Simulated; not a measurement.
# Worked energetics: Si(100)-2x1:H with two SH

System: Si(100)-2x1:H with two SH, 5 layers in a 7.7 x 15.3 Å surface cell, sampled on 2x1x1. These are PBE-D3(BJ) (plane waves to 420 eV, PAW) values and carry that method's errors. The slab states were run without spin polarisation. Saddle heights at 0 K without zero-point terms (NEB or saddle search) between ends relaxed from single starting guesses; cell and mesh not converged. A partial Hessian shows a single imaginary mode at the top, within the atoms moved.

Consider this step: the surface fragment of GeH4 exchanges a second ligand with a neighbouring S-H group, starting from the surface left by an earlier step (GeH4 exchanges a ligand with a surface S-H group and H2 forms), after H2 has left.

Total energies of the cell in eV (only differences have meaning):

```json
[
 {"state": "start", "energy (eV)": "-31951.654"},
 {"state": "top of the barrier", "energy (eV)": "-31950.210"},
 {"state": "end", "energy (eV)": "-31952.014"}
]
```

Task: Work out the barrier, the reaction energy, the back barrier, the rate at 473 K and the temperature at which it reaches one per second, for an assumed prefactor of 1e13 per second.

Result: Barrier = -31950.210 - (-31951.654) = 1.44 eV. Reaction energy = -31952.014 - (-31951.654) = -0.36 eV. Back barrier = -31950.210 - (-31952.014) = 1.80 eV.
With an assumed prefactor of 1e13 per second, the rate at 473 K (kT = 0.0408 eV) is 1e13 x exp(-1.44 / 0.0408) = about 10^-2.3 per second, and it reaches one per second at T = 1.44 / (8.617e-5 x ln 1e13) = about 560 K. A hydrogen atom moves in this step, so zero-point energy and tunnelling, left out here, usually make it faster, above all at low temperature.
